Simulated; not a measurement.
## BaTe, pressure series

Start from BaTe in the rock salt structure (space group Fm-3m, No. 225; a = 7.064 Å).

Cell and atoms are relaxed at each pressure.

Calculations: unnamed code, PBE, PAW, cutoff 420 eV, without spin-orbit coupling.

| pressure (GPa) | band gap (eV) |
|---|---|
| -2 | 1.79 |
| -1 | 1.72 |
| 0 | 1.66 |
| 0.3 | 1.64 |
| 0.7 | 1.61 |
| 1.5 | ? |
| 3 | 1.47 |
| 5 | 1.36 |
| 7.5 | 1.24 |

Problem. Fit E_g = E₀ + αP + βP² to the rows shown and predict the withheld row.

Solution. Least squares on the printed values gives E₀ = 1.66 eV, α = -65.2 meV/GPa, β = 1.3 meV/GPa² (largest residual 0.00 eV); this predicts 1.56 eV, and the run gives 1.56 eV, in agreement.

With Te present, leaving out spin-orbit coupling can change the band edges. Load acts through the strain it causes; cell and atoms are relaxed under it. Whether these cells are dynamically stable was not tested. Competing high-pressure phases were not computed.
